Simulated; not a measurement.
# (GaN)6/(InN)6 wurtzite (0001) superlattice on GaN -2.0%

A (0001) superlattice of 6 layers of GaN and 6 of InN (both in the wurtzite type), in-plane lattice that of GaN strained by -2 %; the cell holds Ga6N12In6. The stack is hypothetical: InN compressed this strongly would in practice relax through dislocations.

These are PBE (plane waves to 420 eV, PAW) values and carry that method's errors. Scalar-relativistic, without spin–orbit coupling; PBE gaps are too small against experiment. Its k-point mesh 12×12×1, Fermi–Dirac width 0.01 eV.

| Property | Value |
|---|---|
| period | 34.73 Å |
| in-plane lattice vector | 3.154 Å |
| strain of bulk GaN held on this lattice, in plane and along the normal | -2.00 %, then +0.91 % |
| strain of bulk InN held on this lattice, in plane and along the normal | -11.92 %, then +8.37 % |
| PBE gap of the superlattice over the mesh and listed points off it | closed, which PBE's small gaps can cause; the free carriers this gives partly screen the fields, so the slopes below aren't those of an insulating stack |
| slope of the mean potential energy in GaN | +7.9 MV/cm × e |
| slope of the mean potential energy in InN | -4.4 MV/cm × e |

```
CELL_PARAMETERS angstrom
      3.15378     0.00000     0.00000
     -1.57689     2.73125     0.00000
      0.00000     0.00000    34.73466
ATOMIC_POSITIONS crystal
  Ga 0.33333 0.66667 0.00027
  N  0.33333 0.66667 0.05650
  Ga 0.66667 0.33333 0.07657
  N  0.66667 0.33333 0.13274
  Ga 0.33333 0.66667 0.15281
  N  0.33333 0.66667 0.20898
  Ga 0.66667 0.33333 0.22905
  N  0.66667 0.33333 0.28522
  Ga 0.33333 0.66667 0.30529
  N  0.33333 0.66667 0.36148
  Ga 0.66667 0.33333 0.38152
  N  0.66667 0.33333 0.43689
  In 0.33333 0.66667 0.46598
  N  0.33333 0.66667 0.52694
  In 0.66667 0.33333 0.55643
  N  0.66667 0.33333 0.61727
  In 0.33333 0.66667 0.64675
  N  0.33333 0.66667 0.70762
  In 0.66667 0.33333 0.73704
  N  0.66667 0.33333 0.79803
  In 0.33333 0.66667 0.82733
  N  0.33333 0.66667 0.88853
  In 0.66667 0.33333 0.91772
  N  0.66667 0.33333 0.98028
```
